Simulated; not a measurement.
## Pressure series in BaB6

Base system: BaB6 (space group Pm-3m, No. 221).

```xyz
7
Lattice="4.2413 0.0000 0.0000 0.0000 4.2413 0.0000 0.0000 0.0000 4.2413" Properties=species:S:1:pos:R:3 pbc="T T T"
Ba     0.0000     0.0000     0.0000
B      0.8678     2.1207     2.1207
B      3.3735     2.1207     2.1207
B      2.1207     0.8678     2.1207
B      2.1207     3.3735     2.1207
B      2.1207     2.1207     0.8678
B      2.1207     2.1207     3.3735
```

Cell and atoms are relaxed at each pressure.

All numbers come from Kohn–Sham DFT with the PBEsol functional, run with PAW and 420 eV plane waves, no spin-orbit coupling.

```tsv
pressure (GPa)	volume per atom (Å³/atom)
-2	11.049
0	10.899
0.3	10.878
0.7	10.849
1.5	10.793
3	?
5	10.564
7.5	10.414
10	10.273
```

Question: Fit the third-order Birch–Murnaghan form P(V) = (3B₀/2)[(V₀/V)^(7/3) − (V₀/V)^(5/3)]·[1 + (3/4)(B₀′ − 4)((V₀/V)^(2/3) − 1)] (squares taken in P) to the rows shown and predict the withheld row.

Answer: Least squares on the printed values gives V₀ = 10.899 Å³/atom, B₀ = 151 GPa, B₀′ = 3.9; this predicts 10.692 Å³/atom, and the run gives 10.692 Å³/atom, in agreement.

The mesh was chosen for an insulator and is coarse for the gapless case. Load acts through the strain it causes; cell and atoms are relaxed under it. Whether these cells are dynamically stable was not tested. Competing high-pressure phases were not computed. The final runs are not spin-polarised.
